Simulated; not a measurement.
Consider a 16-atom cell of (Co,Rh)Si started in the FeSi (B20) type structure, site fractions Co 0.500, Rh 0.500, short-range order 0.00 in the first shell of the mixed sites (0 is random, a negative value favours unlike neighbours), space group R3 at the end, an ordered arrangement that its symmetry holds. Its start:

```xyz
16
Lattice="4.5869 0.0000 4.5869 0.0000 4.5869 4.5869 -0.0005 -4.5874 4.5874" Properties=species:S:1:pos:R:3 pbc="T T T"
Rh     3.9670    -1.5779     6.2245
Co     3.8829    -1.6318    10.7700
Co     2.9906    -2.9974     8.5121
Rh     2.9492     1.6735     8.4582
Rh     1.5601    -0.7333     7.6136
Co     1.6656    -0.6279     2.9213
Co     0.6616    -3.8897     5.2908
Rh     0.7155     0.6558     5.2068
Si     0.7370     1.5289     2.8938
Si     0.6532     1.5849     7.6985
Si     1.4753    -1.6402     5.2954
Si     1.6931     3.0304     5.3514
Si     2.9766     0.6831    10.7840
Si     3.0626     0.7692     6.1111
Si     3.8783    -0.8182     8.5205
Si     3.8223     3.9865     8.4367
```

The mixing enthalpy is taken against the end members in the FeSi (B20) type type (which need not be the stable form of CoSi and RhSi), relaxed in the same cell and mesh.

Calculation: PBE (plane waves to 420 eV, PAW). No spin–orbit coupling; the runs are not spin-polarised. Its k-point mesh 7×6×6, Fermi–Dirac width 0.05 eV.

```csv
end member,weight,volume per atom (Å³)
CoSi,0.500,10.87
RhSi,0.500,13.13
```

**Question.** Predict the alloy's volume, bond lengths and mixing enthalpy.

**Answer.** 
- volume per atom: 12.08 Å³
- Rh–Si bonds: 2.495 Å on average, from 2.414 to 2.603 (28)
- Co–Si bonds: 2.422 Å on average, from 2.304 to 2.564 (28)
- mixing enthalpy per site of the mixed sublattice: 61 meV
- departure of the mean lattice parameter from Vegard's line: +0.3 %
